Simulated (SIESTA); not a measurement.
**Short convergence ladders for Cu (Fm-3m, 1 atom in the cell)**

```yaml
crystal:
  lattice:
    - [0.00000, 1.81042, 1.81042]
    - [1.81042, 0.00000, 1.81042]
    - [1.81042, 1.81042, 0.00000]
  atoms:
    - { symbol: Cu, position: [0.00000, 0.00000, 0.00000] }
```

Base method: GGA PBE, numerical atomic orbitals DZP, PseudoDojo PBE standard norm-conserving potentials (rewritten from UPF to PSML) (SIESTA).

Base settings: XC.functional = GGA; XC.authors = PBE; potentials = PseudoDojo PBE standard; PAO.BasisSize = DZP; PAO.EnergyShift = 0.005 Ry; MeshCutoff = 300 Ry; kgrid.MonkhorstPack = 6 6 6; OccupationFunction = MP; OccupationMPOrder = 0; ElectronicTemperature = 0.1 eV.

**The cutoff of the real-space grid**

The second cell is the first with its lattice scaled by 0.98.

The mesh stays at the base's, so the ladder's end is converged at best in this setting alone.

Only quantities that move along the ladder and can be compared are tabulated.

```tsv
MeshCutoff	free energy less the last step's (meV/atom)	energy of the compressed cell less the first (meV/atom)	pressure (GPa)
150 Ry (162 Ry used)	-80.46	23.93	-0.79
180 Ry (205 Ry used)	-37.43	19.00	-1.60
240 Ry (253 Ry used)	-18.22	16.87	-1.77
360 Ry (364 Ry used)	-4.81	15.50	-2.28
525 Ry (569 Ry used)	-0.86	15.01	-2.06
720 Ry (820 Ry used)	0.00	14.80	-2.22
```

Coarsest MeshCutoff that holds the energy of the compressed cell less the first within 1 meV/atom of the last step, with all finer ones: 360 Ry (364 Ry used); the step before is off by 2.1 meV/atom.

Coarsest MeshCutoff that holds the pressure within 1 GPa of the last step, with all finer ones: 180 Ry (205 Ry used); the step before is off by 1.4 GPa.

Coarsest MeshCutoff that holds the free energy within 2 meV/atom of the last step, with all finer ones: 525 Ry (569 Ry used); the step before is off by 4.8 meV/atom.

The energy difference between the two cells stays within 1 meV/atom of the last step's from 360 Ry on, the total only from 525 Ry on: much of the error is common to both cells and cancels.

**The same cutoff at other values, with the same potentials**

The second cell is the first with its lattice scaled by 0.98.

The mesh stays at the base's, so the ladder's end is converged at best in this setting alone.

Only quantities that move along the ladder and can be compared are tabulated.

```tsv
MeshCutoff	free energy less the last step's (meV/atom)	energy of the compressed cell less the first (meV/atom)	pressure (GPa)
135 Ry (162 Ry used)	-79.92	23.93	-0.79
210 Ry (253 Ry used)	-17.68	-0.21	-1.77
255 Ry (364 Ry used)	-4.27	3.46	-2.28
450 Ry (569 Ry used)	-0.32	15.01	-2.06
600 Ry (648 Ry used)	0.00	14.98	-2.21
```

Coarsest MeshCutoff that holds the energy of the compressed cell less the first within 0.5 meV/atom of the last step, with all finer ones: 450 Ry (569 Ry used); the step before is off by 12 meV/atom. The cutoffs used are the first cell's. At 210 and 255 Ry the compressed cell gets by with fewer grid points than the first, so the grid errors no longer cancel and the energy differences (-0.21 and 3.46 meV/atom) are artefacts. Compare such cells at equal numbers of grid points.

Coarsest MeshCutoff that holds the pressure within 1 GPa of the last step, with all finer ones: 210 Ry (253 Ry used); the step before is off by 1.4 GPa.

Coarsest MeshCutoff that holds the free energy within 2 meV/atom of the last step, with all finer ones: 450 Ry (569 Ry used); the step before is off by 4.3 meV/atom.

On the base run: the starting cell has typed, rounded lattice constants, without a prior relaxation at this level. Its lattice was rescaled by up to half a per cent. Spin polarisation is off. Values carry the incompleteness of an atom-centred basis. Without a gap this mesh is coarse (it stands for a supercell whose shortest vector is 15 Å).

Left out of this page: 6 runs of the series outside the window shown, repeating another row's setting, or not comparable.
